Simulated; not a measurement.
By hand: formation energy of BN (NiAs type, P6₃/mmc) from the elements

Consider the formation energy of BN (NiAs type, P6₃/mmc) from the elements. Reaction: B (R-3m) + 1/2 N2 (gas) → BN (NiAs type). A negative value means that the right-hand side lies lower. The value is per atom of the solid.

BN (NiAs type, P6₃/mmc), 4 atoms in the cell. Conventional cell: a = b = 2.5002 Å, c = 4.0222 Å, α = β = 90.00°, γ = 120.00°.

Setting: static, neutral cells (PAW) whose structures rest at the PBE level. The program runs with its default PAW set. A dispersion term (D3(BJ), or D4 for r2SCAN) was computed beside these levels and is taken off wherever the name lacks it.

Total energies of the cells in eV, at zero smearing width. They compare only within one column; the weights balance every element.

```
cell            atoms  weight          PBE
--------------  -----  ------  -----------
BN (NiAs type)      4      +6  -1077.49176
B (R-3m)           12      −1  -1870.97243
N2 (gas)            2      −6   -768.02626
```

PBE: 6 × (-1077.49176) − (-1870.97243) − 6 × (-768.02626) = 14.179 eV; dividing by 24 atoms gives 0.59 eV/atom.

What follows from the PBE value: A formula unit of BN has 2 atoms, so it forms with 0.5908 × 2 = 1.182 eV, or 114.0 kJ/mol at 96.485 kJ/mol per eV.
